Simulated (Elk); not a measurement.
Input and output of a self-consistent single point for VCu₃S₄ (P-43m, 8 atoms in the cell) (Elk).

Level of theory: PBEsol, all-electron FP-LAPW, Elk's shipped species files, default APW+lo basis (Elk 10.2.4).

The change in words: lattice scaled by 0.98. Reference geometry:
```
VCu3S4
1.0
    5.36988     0.00000     0.00000
    0.00000     5.36988     0.00000
    0.00000     0.00000     5.36988
V Cu S
1 3 4
Direct
  0.00000   0.00000   0.00000
  0.00000   0.50000   0.00000
  0.50000   0.00000   0.00000
  0.00000   0.00000   0.50000
  0.76292   0.23708   0.76292
  0.23708   0.23708   0.23708
  0.23708   0.76292   0.76292
  0.76292   0.76292   0.23708
```

Reference input (self-consistent single point, DFT, PBEsol, all-electron FP-LAPW, Elk's shipped species files, default APW+lo basis): xctype = 22; swidth = 0.00183747 Ha; ngridk = 5 5 5; rmtscf = 0.85; maxscl = 100. This run's input differs from it in these lines:

```diff
@@ -19,5 +19,5 @@
 avec
-    5.3698800000    0.0000000000    0.0000000000
-    0.0000000000    5.3698800000    0.0000000000
-    0.0000000000    0.0000000000    5.3698800000
+    5.2624820000    0.0000000000    0.0000000000
+    0.0000000000    5.2624820000    0.0000000000
+    0.0000000000    0.0000000000    5.2624820000
```

Output, abridged:

```
│ Self-consistent loop started │
│ Loop number : 1 │
 total energy                :     -7435.27321343
│ Loop number : 2 │
 total energy                :     -7445.67901244
RMS change in Kohn-Sham potential (target) :   0.9480655750     (  0.1000000000E-05)
Absolute change in total energy (target)   :    10.40579901     (  0.1000000000E-03)
│ Loop number : 3 │
 total energy                :     -7455.09356225
RMS change in Kohn-Sham potential (target) :   0.9578447472     (  0.1000000000E-05)
Absolute change in total energy (target)   :    12.01599956     (  0.1000000000E-03)
│ Loop number : 4 │
   [... lines left out ...]
Absolute change in total energy (target)   :   0.3042754399E-02 (  0.1000000000E-03)
│ Loop number : 17 │
 total energy                :     -7504.05993325
RMS change in Kohn-Sham potential (target) :   0.1773273407E-05 (  0.1000000000E-05)
Absolute change in total energy (target)   :   0.7229667535E-03 (  0.1000000000E-03)
│ Loop number : 18 │
 total energy                :     -7504.05981876
RMS change in Kohn-Sham potential (target) :   0.5059283087E-06 (  0.1000000000E-05)
Absolute change in total energy (target)   :   0.6625527294E-04 (  0.1000000000E-03)
Convergence targets achieved

│ Loop number : 19 │

Energies :
 Fermi                       :     0.198153752420
 total energy                :     -7504.05977541

Density of states at Fermi energy :   0.4720107672E-03
 (states/Hartree/unit cell)

Estimated indirect band gap :   0.4811040778E-01
 from k-point     14 to k-point      3
Estimated direct band gap   :   0.6246842182E-01
 at k-point     12

Charges :
 core                        :    86.00000000
 valence                     :    88.00000000
 interstitial                :    16.54898093
 muffin-tins (core leakage)
  species :    1 (V)
   atom    1                 :    20.96349971     (  0.8222594161E-08)
  species :    2 (Cu)
   atom    1                 :    27.51727332     (  0.1209321854E-02)
   atom    2                 :    27.51727332     (  0.1209321854E-02)
   [... lines left out ...]
   atom    2                 :    13.48392486     (  0.6317160079E-03)
   atom    3                 :    13.48392486     (  0.6317160079E-03)
   atom    4                 :    13.48392486     (  0.6317160079E-03)
 total in muffin-tins        :    157.4510191
 total calculated charge     :    173.9756976
 total charge                :    174.0000000
 error                       :   0.2430243402E-01

│ Self-consistent loop stopped │
```

The run converged in 19 iterations. The count includes the last loop, which Elk runs after its targets are met. Against the reference run the free energy goes up by 15.7 meV/atom and the gap on the mesh goes from 1.224 to 1.309 eV.

The starting cell comes from a database of computed structures (which also holds hypothetical and non-ambient phases and stackings), without a prior relaxation at this level. For this run, on top of that: lattice scaled by 0.98. Values depend on the basis (sphere radii, cutoffs, local orbitals), which need not be converged.

Cost on one core of a shared machine: roughly 4 min.
